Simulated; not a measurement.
A structure of InTe on InTe (facing atoms over hollows or bridges; InTe a predicted or substrate-bound sheet, here free) off equilibrium:

```yaml
crystal:
  lattice:
    - [4.31236, 0.00000, 0.00000]
    - [-2.15618, 3.73461, 0.00000]
    - [0.00000, 0.00000, 32.26000]
  atoms:
    - { symbol: Te, position: [0.66667, 0.33333, 0.27898] }
    - { symbol: In, position: [0.33333, 0.66667, 0.32176] }
    - { symbol: In, position: [0.33333, 0.66667, 0.40918] }
    - { symbol: Te, position: [0.66667, 0.33333, 0.45195] }
    - { symbol: Te, position: [0.33333, 0.66667, 0.54805] }
    - { symbol: In, position: [0.66667, 0.33333, 0.59082] }
    - { symbol: In, position: [0.66667, 0.33333, 0.67824] }
    - { symbol: Te, position: [0.33333, 0.66667, 0.72102] }
```

Method: PBE (plane waves to 420 eV, PAW). No spin–orbit coupling. Its k-point mesh 9×9×1, Fermi–Dirac width 0.01 eV. A dipole correction is on.

Q: What forces act on the atoms (eV/Å, in the order given)?

A: 
| atom | Fx | Fy | Fz |
|---|---|---|---|
| Te1 | 0.000 | 0.000 | -0.227 |
| In2 | 0.000 | 0.000 | 0.214 |
| In3 | 0.000 | 0.000 | -0.292 |
| Te4 | 0.000 | 0.000 | 0.070 |
| Te5 | 0.000 | 0.000 | -0.070 |
| In6 | 0.000 | 0.000 | 0.291 |
| In7 | 0.000 | 0.000 | -0.215 |
| Te8 | 0.000 | 0.000 | 0.227 |
